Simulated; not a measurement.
ZrAl3 (I4/mmm, No. 139) was calculated with PBE (plane waves, PAW).

Run with plane-wave cutoff 500 eV, scalar-relativistic PAW data made under PBE.

Computed at the level's own relaxed cell.

### Question
What does this level give for the equilibrium volume per atom, equilibrium lattice constant a and lattice parameter c?

### Answer

* **equilibrium volume per atom**: 17.47 Å³/atom
* **equilibrium lattice constant a**: 4.017 Å
* **lattice parameter c**: 17.319 Å

Computed values are for the static lattice.
